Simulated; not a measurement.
Worked example: self-consistent single point of Li2Al (Cm, 6 atoms in the cell) in the unnamed code.

Method: PBEsol, default PAW files made with PBE (plane waves; the unnamed code).

The change in words: lattice scaled by 0.98; kpoints.mp_grid.grid: 8 8 8 → 6 6 6; scf.occupations.width: 0.1 eV → 0.05 eV. Reference geometry:
```
CELL_PARAMETERS angstrom
      2.29917    -4.84774     0.00000
      2.29917     4.84774     0.00000
      0.00000     0.00000     4.44419
ATOMIC_POSITIONS crystal
  Li 0.24139 0.75861 0.26125
  Li 0.75861 0.24139 0.75000
  Li 0.58986 0.41014 0.25000
  Li 0.41014 0.58986 0.75000
  Al 0.92502 0.07498 0.25000
  Al 0.07498 0.92502 0.75000
```

Reference input (self-consistent single point, DFT, PBEsol, plane waves, default PAW files made with PBE): basis.ecutwfc = 420 eV; kpoints.mp_grid.grid = 8 8 8; hamiltonian.xc = pbesol; hamiltonian.pseudopotentials = {kind: paw} (the program's default PAW files); scf.occupations.method = gaussian; scf.occupations.width = 0.1 eV. This run's input differs from it in these lines:

Unnamed-code input:
```diff
@@ -3,5 +3,5 @@
   lattice:
-    - [2.299167, -4.847740, 0.000000]
-    - [2.299167, 4.847740, 0.000000]
-    - [0.000000, 0.000000, 4.444193]
+    - [2.253184, -4.750785, 0.000000]
+    - [2.253184, 4.750785, 0.000000]
+    - [0.000000, 0.000000, 4.355309]
   atoms:
@@ -16,3 +16,3 @@
 kpoints:
-  mp_grid: { grid: [8, 8, 8] }
+  mp_grid: { grid: [6, 6, 6] }
 hamiltonian:
@@ -21,3 +21,3 @@
 scf:
-  occupations: { method: gaussian, width: 0.1 }
+  occupations: { method: gaussian, width: 0.05 }
 output:
```

Log, with long lists cut:

```
SCF iter   1: F=—  HF=-1861.996090 eV  |F-HF|=—  |Δ(HF+E_count)|=         —  Δρ=2.28e-3  dr2=6.83e-3  ethr=1.77e-3  ⟨swp⟩=6.2  Hψ=6442  notcnv=0  defer=6
all-band conjugate gradients solve this SCF's bands
preconditioner: auto → Kerker (q_TF=auto, 2.074 Å⁻¹)
SCF iter   2: F=—  HF=-1861.992496 eV  |F-HF|=—  |Δ(HF+E_count)|=   3.59e-3  Δρ=1.30e-3  dr2=2.88e-3  ethr=3.80e-5  ⟨swp⟩=1.0  Hψ=1570  notcnv=0  defer=20
SCF iter   3: F=—  HF=-1861.991314 eV  |F-HF|=—  |Δ(HF+E_count)|=   1.18e-3  Δρ=2.64e-4  dr2=1.65e-4  ethr=1.60e-5  ⟨swp⟩=2.5  Hψ=1540  notcnv=0  defer=20
SCF iter   4: F=—  HF=-1861.991268 eV  |F-HF|=—  |Δ(HF+E_count)|=   4.62e-5  Δρ=4.79e-5  dr2=4.34e-6  ethr=9.15e-7  ⟨swp⟩=2.4  Hψ=1186  notcnv=0  defer=20
SCF iter   5: F=—  HF=-1861.991303 eV  |F-HF|=—  |Δ(HF+E_count)|=   3.46e-5  Δρ=1.34e-5  dr2=2.19e-7  ethr=2.41e-8  ⟨swp⟩=2.4  Hψ=1371  notcnv=0  defer=20
SCF iter   6: F=-1861.991303 eV  HF=-1861.991303 eV  |F-HF|=2.31e-9  |Δ(HF+E_count)|=   4.95e-8  Δρ=1.56e-6  dr2=4.14e-9  ethr=5.56e-10  ⟨swp⟩=7.5  Hψ=4552  notcnv=0
SCF 1 converged in 6 iterations: F = -1861.991303 eV  dr2 = 4.14e-9
Free energy (F): -1861.991303 eV
Internal energy: -1861.989331 eV  (E = F + TS)
E sigma→0 (E₀):  -1861.990317 eV
Entropy (-TS):   -0.001972 eV (-0.329 meV/atom)
Fermi energy:    3.654505 eV
--- Forces (eV/Å), atoms counted from 1 ---
  atom   1  Li    -0.00000000    -0.05227572    -0.16337901
  atom   2  Li     0.00000000     0.04931861     0.01377608
  atom   3  Li     0.00000000    -0.01221160     0.00256532
  atom   4  Li    -0.00000000     0.00973736     0.04855708
  atom   5  Al     0.00000000     0.23546992     0.00892462
  atom   6  Al     0.00000000    -0.23003859     0.08955671
--- Stress (GPa, compression-positive) ---
        1.258173       0.000000       0.000000
        0.000000       1.826072       0.058904
        0.000000       0.058904       1.948427
  P = ⅓ Tr σ = 1.6776 GPa (16.776 kbar)
  The stress holds the Pulay correction. Without it, at fixed plane waves, as pw.x and ABINIT print it: P = 1.6554 GPa
```

The run converged in 6 iterations. Against the reference run the free energy goes up by 4.2 meV/atom, the pressure goes from -0.59 to 1.68 GPa and the largest force goes from 0.145 to 0.247 eV/Å. Lattice, k-mesh and smearing change together here, so these differences aren't the effect of compression alone. In a metal, a coarser mesh with narrower smearing can shift energies and forces by itself, and neither run is shown to be converged in them.

The starting cell comes from a database of computed structures (which also holds hypothetical and non-ambient phases and stackings), without a prior relaxation at this level. Its lattice was rescaled by up to half a per cent. One atom was moved a little off its site on purpose. For this run, on top of that: lattice scaled by 0.98. The unnamed code's pressure includes its estimate of the finite-basis (Pulay) stress.
